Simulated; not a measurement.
The reference is Al₃Ni₂ (space group P-3m1, No. 164; a = 4.003 Å, c = 4.859 Å; non-magnetic; a cell from a computed database, its experimental status unchecked). Axes: x lies along a and z along c of the hexagonal cell.

Level of theory: PBEsol (plane waves to 420 eV, PAW, scalar-relativistic without spin-orbit coupling).

One thing is altered: the cell is scaled by 1.0263 in all directions, atoms relaxed at fixed cell.

Predict the stress tensor and what it implies for the stiffness.

Stress of the strained cell less that of the base (GPa, compression positive):
```
   -9.2     0.0     0.0
    0.0    -9.2     0.0
    0.0     0.0    -9.8
```

Then B = −ΔP/(ΔV/V₀) with ΔV/V₀ = 0.0810 gives secant stiffness values (nonlinear terms included at this strain): B (at held cell shape, above the free-shape value) ≈ 116 GPa.

As a check, the harmonic strain energy −½ V₀ Δσ:ε is 31 meV/atom; the computed energy rise is 34 meV/atom.

No phonon test of stability was made. Starting moments died away, wholly or in part, for the base; another magnetic solution may exist. All final runs are without spin polarisation.

The program is an electronic-structure code.
